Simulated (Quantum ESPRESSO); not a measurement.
Input and output of a relaxation of the atoms for rocksalt VN with one atom displaced (I4mm at the start, 2 atoms in the cell) (Quantum ESPRESSO).

Method: PBEsol, PseudoDojo standard norm-conserving (PBESOL) pseudopotentials (plane waves; Quantum ESPRESSO).

This input was run:

```fortran
&CONTROL
  calculation = 'relax',
  prefix = 'scf',
  outdir = './work',
  pseudo_dir = './',
  forc_conv_thr = 7.8e-03,
/
&SYSTEM
  ibrav = 0,
  nat = 2,
  ntyp = 2,
  ecutwfc = 85,
  occupations = 'smearing',
  smearing = 'gaussian',
  degauss = 0.0073499,
/
&ELECTRONS
  conv_thr = 1e-10,
/
&IONS
/
ATOMIC_SPECIES
V     50.9415  V.upf
N     14.0070  N.upf
CELL_PARAMETERS {bohr}
   0.000000000     3.931291743     3.931291743
   3.931291743     0.000000000     3.931291743
   3.931291743     3.931291743     0.000000000
ATOMIC_POSITIONS {crystal}
V     0.036052000    0.036052000   -0.036052000
N     0.500000000    0.500000000    0.500000000
K_POINTS {automatic}
14 14 14  0 0 0
```

Log, with long lists cut:

```
     Self-consistent Calculation

     iteration #  1     ecut=    85.00 Ry     beta= 0.70

     total energy              =    -167.91044658 Ry
     estimated scf accuracy    <       0.63322193 Ry

     iteration #  2     ecut=    85.00 Ry     beta= 0.70

     total energy              =    -167.49115566 Ry
     estimated scf accuracy    <       5.02116478 Ry

     iteration #  3     ecut=    85.00 Ry     beta= 0.70

     total energy              =    -168.28405302 Ry
     estimated scf accuracy    <       0.04919296 Ry

   [... 7 blocks of this kind left out ...]

     iteration # 11     ecut=    85.00 Ry     beta= 0.70

     total energy              =    -168.28246735 Ry
     estimated scf accuracy    <          7.3E-10 Ry

     iteration # 12     ecut=    85.00 Ry     beta= 0.70
     End of self-consistent calculation

     Number of k-points >= 100: set verbosity='high' to print the bands.

     the Fermi energy is    17.8171 ev

!    total energy              =    -168.28246735 Ry
     estimated scf accuracy    <          1.4E-11 Ry
     smearing contrib. (-TS)   =      -0.00067622 Ry
     internal energy E=F+TS    =    -168.28179113 Ry

     convergence has been achieved in  12 iterations

     Forces acting on atoms (cartesian axes, Ry/au):

     atom    1 type  1   force =     0.00000000    0.00000000   -0.03031199
     atom    2 type  2   force =     0.00000000    0.00000000    0.03031199

     Total force =     0.042868     Total SCF correction =     0.000002

     BFGS Geometry Optimization
     Energy error            =      1.8E-03 Ry
     Gradient error          =      3.0E-02 Ry/Bohr

   [... lines left out ...]
     the Fermi energy is    17.8541 ev
!    total energy              =    -168.28607425 Ry
     Total force =     0.000043     Total SCF correction =     0.000001
     bfgs converged in   6 scf cycles and   5 bfgs steps
   [... lines left out ...]
     (criteria: energy <  1.0E-04 Ry, force <  7.8E-03 Ry/Bohr)

     End of BFGS Geometry Optimization

     Final energy             =    -168.2860742545 Ry

     File ./work/scf.bfgs deleted, as requested
Begin final coordinates

ATOMIC_POSITIONS (crystal)
V                0.0180537515        0.0180537515       -0.0180537515
N                0.5179982485        0.5179982485        0.4820017515
End final coordinates

   JOB DONE.
```

The run converged. The atoms went back to the rocksalt sites, within the force threshold, at a fixed cell.

Summary of the result:
| Item | Value |
|---|---|
| Free energy E − TS | -2289.6487 eV |
| Fermi level (on the code's own zero) | 17.85 eV |
| Relaxation steps | 5 |

The starting cell has typed, rounded lattice constants, without a prior relaxation at this level. Its lattice was rescaled by up to half a per cent. For this run, on top of that: one atom moved by 0.15 angstrom. Spin polarisation is off, so a magnetic state, if there is one, cannot be reached. The relaxation keeps the symmetry of its start, so its end need not be a minimum.

Cost on one core of a shared machine: roughly 5 min.
